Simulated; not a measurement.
An input for (AlN)6/(VN)6 rock salt (001) superlattice on AlN (AlN held in this type, which need not be the stable form):

Input:
```yaml
crystal:
  lattice:
    - [2.878314786, 0.0, 0.0]
    - [0.0, 2.878314786, 0.0]
    - [0.0, 0.0, 24.729173088]
  atoms:
    - { symbol: Al, position: [0.0, 0.0, 0.0] }
    - { symbol: N, position: [0.5, 0.5, 0.0] }
    - { symbol: Al, position: [0.5, 0.5, 0.082302] }
    - { symbol: N, position: [0.0, 0.0, 0.082302] }
    - { symbol: Al, position: [0.0, 0.0, 0.1646041] }
    - { symbol: N, position: [0.5, 0.5, 0.1646041] }
    - { symbol: Al, position: [0.5, 0.5, 0.2469061] }
    - { symbol: N, position: [0.0, 0.0, 0.2469061] }
    - { symbol: Al, position: [0.0, 0.0, 0.3292081] }
    - { symbol: N, position: [0.5, 0.5, 0.3292081] }
    - { symbol: Al, position: [0.5, 0.5, 0.4115102] }
    - { symbol: N, position: [0.0, 0.0, 0.4115102] }
    - { symbol: V, position: [0.0, 0.0, 0.4948435] }
    - { symbol: N, position: [0.5, 0.5, 0.4948435] }
    - { symbol: V, position: [0.5, 0.5, 0.5792081] }
    - { symbol: N, position: [0.0, 0.0, 0.5792081] }
    - { symbol: V, position: [0.0, 0.0, 0.6635728] }
    - { symbol: N, position: [0.5, 0.5, 0.6635728] }
    - { symbol: V, position: [0.5, 0.5, 0.7479374] }
    - { symbol: N, position: [0.0, 0.0, 0.7479374] }
    - { symbol: V, position: [0.0, 0.0, 0.832302] }
    - { symbol: N, position: [0.5, 0.5, 0.832302] }
    - { symbol: V, position: [0.5, 0.5, 0.9166667] }
    - { symbol: N, position: [0.0, 0.0, 0.9166667] }
basis:
  ecutwfc: 420
  ecutrho_ratio: 4
  xc_grid: 2
kpoints:
  mp_grid: { grid: [13, 13, 2] }
hamiltonian:
  xc: pbe
  dispersion: none
  pseudopotentials: { kind: paw }
scf:
  n_extra_bands: 26
  occupations: { method: fermi_dirac, width: 0.05 }
output:
  forces: true
  stress: true
relax:
  f_tol: 0.02
  max_steps: 60
  cell: { fix: [a, b, angles], stress_tol: 0.08 }
```

These are PBE (plane waves to 420 eV, PAW) values and carry that method's errors. Scalar-relativistic, without spin–orbit coupling; the runs are not spin-polarised. Its k-point mesh 13×13×2, Fermi–Dirac width 0.05 eV.

Question: What does the end of the output print (band table and long remarks left out, numbers rounded to eight decimals)?

Answer: 
```
SCF converged after 10 iterations
Free energy (F): -25333.838469 eV
Harris-Foulkes:  -25333.838469 eV  (|F-HF|=2.69e-10)
Internal energy: -25333.780985 eV  (E = F + TS)
E sigma→0 (E₀):  -25333.809727 eV
Entropy (-TS):   -0.057484 eV (-2.395 meV/atom)
Fermi energy:    15.252952 eV
--- Per-component energies (eV) ---
  E_band       = -582.422598
  E_kinetic    = 3787.348407
  E_local      = -45447.998128  (includes V_loc(G=0)·N_el)
  E_nonlocal   = 313.735726
  E_hartree    = 22156.398831
  E_xc         = -1767.519467
  E_vxc        = -2117.704622  (∫ρ·V_xc dr)
  E_paw        = -11003.553694  (= ΣΔE_a)
  E_vpaw       = -1430.608730  (= ΣTr[D̂ρ^β])
  E_aug_tail   = 0.002785  (compensation charges beyond the density's cutoff)
  E_ewald      = 6627.804556
  E_smearing   = -0.057484  (= −TS)
  E_closure    = 0.000000  (closes the sum)
  Σ components = -25333.838469   (vs F -25333.838469, Δ=0.00e0)
--- Forces (eV/Å), atoms counted from 1 ---
  atom   1  Al    0.00000000     0.00000000    -0.00055886
  atom   2  N     0.00000000     0.00000000    -0.00021032
  atom   3  Al     0.00000000    0.00000000     0.00025481
  atom   4  N     0.00000000     0.00000000    -0.00004676
  atom   5  Al     0.00000000    0.00000000     0.00011178
  atom   6  N      0.00000000    0.00000000     0.00005991
  atom   7  Al    0.00000000     0.00000000    -0.00011178
  atom   8  N     0.00000000     0.00000000    -0.00005991
  atom   9  Al    0.00000000     0.00000000    -0.00025481
  atom  10  N      0.00000000    0.00000000     0.00004676
  atom  11  Al     0.00000000    0.00000000     0.00055886
  atom  12  N      0.00000000    0.00000000     0.00021032
  atom  13  V     0.00000000     0.00000000    -0.00056315
  atom  14  N      0.00000000    0.00000000     0.00125086
  atom  15  V      0.00000000    0.00000000     0.00046262
  atom  16  N      0.00000000    0.00000000     0.00008954
  atom  17  V     0.00000000     0.00000000    -0.00049352
  atom  18  N      0.00000000    0.00000000     0.00039071
  atom  19  V      0.00000000    0.00000000     0.00049352
  atom  20  N     0.00000000     0.00000000    -0.00039071
  atom  21  V     0.00000000     0.00000000    -0.00046262
  atom  22  N     0.00000000     0.00000000    -0.00008954
  atom  23  V      0.00000000    0.00000000     0.00056315
  atom  24  N     0.00000000     0.00000000    -0.00125086
  max |Σ_I F_I| component: 2.02e-27 eV/Å
--- Stress (GPa, compression-positive) ---
       -2.097225       0.000000       0.000000
        0.000000      -2.097225       0.000000
        0.000000       0.000000       0.021675
  P = ⅓ Tr σ = -1.3909 GPa (-13.909 kbar)
--- Relaxed structure (8 steps of the walk, 7 accepted, 2 SCFs on fresh bases) ---
  F+E_penalty+E_count = -25333.83846913 eV   max|allowed force component| = 1.251e-3 eV/Å   (the final SCF, on the basis selected at the relaxed cell)
  cell:  # Å, volume = 207.0946 Å³
    - [2.87831479, 0.0, 0.0]
    - [0.0, 2.87831479, 0.0]
    - [0.0, 0.0, 24.99724499]
  atoms:
    - { symbol: Al, position: [0.0, 0.0, 0.00203375] }
    - { symbol: N, position: [0.5, 0.5, 0.00186731] }
    - { symbol: Al, position: [0.5, 0.5, 0.08356437] }
    - { symbol: N, position: [0.0, 0.0, 0.08364834] }
    - { symbol: Al, position: [0.0, 0.0, 0.16505269] }
    - { symbol: N, position: [0.5, 0.5, 0.16503966] }
    - { symbol: Al, position: [0.5, 0.5, 0.24645747] }
    - { symbol: N, position: [0.0, 0.0, 0.24647050] }
    - { symbol: Al, position: [0.0, 0.0, 0.32794580] }
    - { symbol: N, position: [0.5, 0.5, 0.32786183] }
    - { symbol: Al, position: [0.5, 0.5, 0.40947642] }
    - { symbol: N, position: [0.0, 0.0, 0.40964286] }
    - { symbol: V, position: [0.0, 0.0, 0.49920536] }
    - { symbol: N, position: [0.5, 0.5, 0.49049117] }
    - { symbol: V, position: [0.5, 0.5, 0.57224525] }
    - { symbol: N, position: [0.0, 0.0, 0.58145586] }
    - { symbol: V, position: [0.0, 0.0, 0.66885324] }
    - { symbol: N, position: [0.5, 0.5, 0.66067514] }
    - { symbol: V, position: [0.5, 0.5, 0.74265692] }
    - { symbol: N, position: [0.0, 0.0, 0.75083503] }
    - { symbol: V, position: [0.0, 0.0, 0.83926491] }
    - { symbol: N, position: [0.5, 0.5, 0.83005431] }
    - { symbol: V, position: [0.5, 0.5, 0.91230480] }
    - { symbol: N, position: [0.0, 0.0, 0.92101900] }
```

Cost: very roughly 12 core-minutes.
